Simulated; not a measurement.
ZnS under load (space group R3m), the program with r2SCAN with spin-orbit coupling, rigid bands. Condition of this run: biaxial stress in (111) of 1 GPa (compression positive) (the target of the relaxation). Band gap 2.79 eV, N_c = 2.39e18 cm⁻³ and N_v = 3.33e19 cm⁻³ at 300 K, conductivity masses of 0.209 mₑ (electrons) and 0.802 mₑ (holes). Take k_BT = 0.02585 eV.

**Question.** What thermal injection velocity √(2k_BT/πm) limits a ballistic channel?

**Answer.** 1.18e7 cm/s for electrons and 6.01e6 cm/s for holes, a ratio of √(m_h/m_e) = 1.96, for dilute carriers.

**Question.** Find the intrinsic carrier density and the intrinsic Fermi level.

**Answer.** n_i = √(N_c N_v) exp(−E_g/2k_BT) = 8.92e18 × exp(−53.96) = 3.3e-5 cm⁻³. The level lies (k_BT/2) ln(N_v/N_c) = 34 meV from mid-gap (positive towards the conduction band). Each 0.1 eV added to the gap lowers n_i by a factor of 6.9.

**Question.** A film of it is 5 nm thick. Estimate the confinement energies in an infinite well.

**Answer.** ħ²π²/(2m t²) = 0.376 eV·nm²/(m/mₑ × t²) gives 72.0 meV for electrons and 18.8 meV for holes, so the gap would widen to about 2.88 eV. Finite barriers and nonparabolic bands lower this, and with several valleys or bands the heaviest mass along the normal sets the lowest level, not this average.

Rigid bands with the computed gap; masses take one relaxation time for all states. Geometry: cell and atoms relaxed with PBEsol.
